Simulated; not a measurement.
Start of a relaxation of fcc Al (1 1 1) on zinc-blende GaSb (1 1 1) (film strained to the substrate, started from cuts of the bulks and a machine-learned relaxation; slabs Ga12Sb12 and Al28, which can lie off the formulas), prepared with a machine-learned potential:

```
CELL_PARAMETERS angstrom
      7.60887     0.00000     0.01189
     -3.80443     6.58947    -0.02765
     -2.81280     2.29471    24.78711
ATOMIC_POSITIONS crystal
  Ga 0.36257 0.91474 0.15819
  Ga 0.69391 0.58520 0.15576
  Ga 0.03097 0.25193 0.15524
  Ga 0.39119 0.53948 0.30309
  Ga 0.72569 0.21101 0.30047
  Ga 0.05985 0.87780 0.30086
  Ga 0.42450 0.16720 0.44656
  Ga 0.74966 0.82460 0.44365
  Ga 0.08981 0.50045 0.44522
  Ga 0.48613 0.68392 0.58423
  Ga 0.75409 0.55281 0.58515
  Ga 0.11422 0.08339 0.58631
  Sb 0.32675 0.88396 0.04724
  Sb 0.66078 0.58601 0.04104
  Sb 0.02572 0.27498 0.04214
  Sb 0.36921 0.56932 0.19501
  Sb 0.70445 0.24069 0.19191
  Sb 0.03576 0.90651 0.19230
  Sb 0.40090 0.19584 0.33869
  Sb 0.73218 0.86454 0.33658
  Sb 0.06511 0.53145 0.33756
  Sb 0.42914 0.81614 0.48474
  Sb 0.76544 0.48412 0.48522
  Sb 0.09133 0.14961 0.48138
  Al 0.05581 0.72424 0.65989
  Al 0.18722 0.41829 0.65180
  Al 0.35264 0.14676 0.67251
  Al 0.61923 0.56484 0.67772
  Al 0.76660 0.28245 0.66374
  Al 0.89309 0.99054 0.66871
  Al 0.47396 0.85732 0.66766
  Al 0.16585 0.17229 0.75780
  Al 0.29990 0.87245 0.76190
  Al 0.44908 0.60156 0.76407
  Al 0.73996 0.02263 0.76173
  Al 0.89030 0.74102 0.76242
  Al 0.02907 0.45424 0.75382
  Al 0.60629 0.30423 0.76512
  Al 0.27796 0.60409 0.85855
  Al 0.41728 0.32231 0.85110
  Al 0.55702 0.02256 0.85279
  Al 0.86586 0.46967 0.85357
  Al 0.99391 0.17679 0.85448
  Al 0.13436 0.89126 0.85862
  Al 0.71523 0.75268 0.85662
  Al 0.39839 0.06557 0.94437
  Al 0.54455 0.76469 0.95021
  Al 0.68274 0.47475 0.94296
  Al 0.00411 0.93188 0.01333
  Al 0.11952 0.62190 0.95923
  Al 0.24511 0.32964 0.94802
  Al 0.80900 0.18498 0.94348
```

The numbers are results of PBE (plane waves to 420 eV, PAW), not measurements. Spin–orbit coupling is left out; the runs are not spin-polarised. Its k-point mesh 4×4×1, Fermi–Dirac width 0.05 eV.

Held fixed: cell quantities a, b, gamma; free forces relaxed under 0.04 eV/Å.

**Question.** What does it relax into, and how much energy is released?

**Answer.** The energy falls by 0.952 eV, and the end has space group P1.

```
CELL_PARAMETERS angstrom
      7.60863    -0.00069    -0.06116
     -3.80457     6.58906    -0.07174
     -3.05037     1.99013    24.43562
ATOMIC_POSITIONS crystal
  Ga 0.34504 0.87936 0.15227
  Ga 0.67797 0.55336 0.15173
  Ga 0.01557 0.21704 0.15166
  Ga 0.39188 0.51360 0.29997
  Ga 0.72958 0.18842 0.29701
  Ga 0.06583 0.84815 0.29906
  Ga 0.44305 0.14704 0.44736
  Ga 0.77332 0.81673 0.43920
  Ga 0.10908 0.47854 0.45117
  Ga 0.62711 0.81494 0.58666
  Ga 0.78549 0.56051 0.58605
  Ga 0.04223 0.97036 0.58622
  Sb 0.27606 0.86832 0.04059
  Sb 0.66177 0.63640 0.04066
  Sb 0.04699 0.26486 0.04110
  Sb 0.35613 0.53859 0.18981
  Sb 0.69059 0.21043 0.18562
  Sb 0.02511 0.87351 0.18852
  Sb 0.40817 0.17392 0.33648
  Sb 0.74013 0.84387 0.33073
  Sb 0.07334 0.50571 0.33884
  Sb 0.46336 0.80828 0.48295
  Sb 0.78196 0.47929 0.48262
  Sb 0.11333 0.12727 0.48257
  Al 0.05385 0.71157 0.67089
  Al 0.17858 0.42913 0.67157
  Al 0.32012 0.14370 0.66878
  Al 0.58782 0.55657 0.67130
  Al 0.74861 0.28733 0.66841
  Al 0.89590 0.02557 0.66974
  Al 0.46639 0.86453 0.66863
  Al 0.15894 0.16773 0.76506
  Al 0.29893 0.88651 0.76500
  Al 0.44636 0.60689 0.76495
  Al 0.73145 0.02406 0.76530
  Al 0.87308 0.74513 0.76077
  Al 0.01454 0.44908 0.76513
  Al 0.59080 0.31230 0.76341
  Al 0.27977 0.62438 0.85788
  Al 0.42539 0.34624 0.85465
  Al 0.56269 0.04948 0.85526
  Al 0.85631 0.48633 0.85437
  Al 0.99942 0.19296 0.86234
  Al 0.13384 0.90686 0.86050
  Al 0.71404 0.77027 0.86095
  Al 0.40814 0.10192 0.94817
  Al 0.52733 0.80301 0.95269
  Al 0.69599 0.49974 0.94934
  Al 0.97716 0.93920 0.97277
  Al 0.10413 0.62274 0.95482
  Al 0.28457 0.37828 0.95502
  Al 0.80619 0.21134 0.94823
```
